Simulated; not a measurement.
**Evanescent states of SnS2 (P-3m1, CdI2 type, 3 atoms a cell, 22.6 Å³ an atom) along the normal of (111)**

Method: r2SCAN (plane waves, PAW).

No gap correction and no spin-orbit coupling; mid-gap is the computed energy nearest the middle.

Energies count from the valence-band top; κ is the least over a 6×6 mesh across the current.

```csv
E (eV),κ (1/Å),where
0.04,0.110,off Γ
0.14,0.144,off Γ
0.23,0.155,off Γ
0.32,0.164,off Γ
0.41,(withheld),off Γ
0.49,(withheld),off Γ
0.58,(withheld),Γ
0.68,(withheld),Γ
0.77,(withheld),Γ
0.85,(withheld),Γ
0.94,(withheld),Γ
1.03,(withheld),off Γ
1.12,(withheld),off Γ
1.22,0.146,off Γ
1.30,0.129,off Γ
1.40,0.108,off Γ
1.49,0.079,off Γ
```

### Question
Complete the blanks.

### Answer

- 0.41, κ (1/Å): 0.173
- 0.49, κ (1/Å): 0.180
- 0.58, κ (1/Å): 0.182
- 0.68, κ (1/Å): 0.182
- 0.77, κ (1/Å): 0.181
- 0.85, κ (1/Å): 0.180
- 0.94, κ (1/Å): 0.178
- 1.03, κ (1/Å): 0.173
- 1.12, κ (1/Å): 0.161
